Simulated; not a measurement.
The parent structure is TaC in the rock salt structure (space group Fm-3m, No. 225; a = 4.440 Å).

The change: a hydrostatic pressure of 0.9 GPa.

Levels (PAW): PBEsol (420 eV, no spin-orbit coupling); r2SCAN (500 eV, no spin-orbit coupling).

The geometry is relaxed with PBEsol.

| Quantity | Result |
|---|---|
| PBEsol pressure | 0.9 GPa |

With r2SCAN at the same geometry, the pressure rises by 5.3 GPa (0.9 GPa → 6.2 GPa).

Single points use the geometry relaxed with PBEsol. Their cutoffs differ, which shifts pressures a little. Load acts through the strain it causes; cell and atoms are relaxed under it. Whether these cells are dynamically stable was not tested. All final runs are without spin polarisation. An odd electron count without spin: TaC.
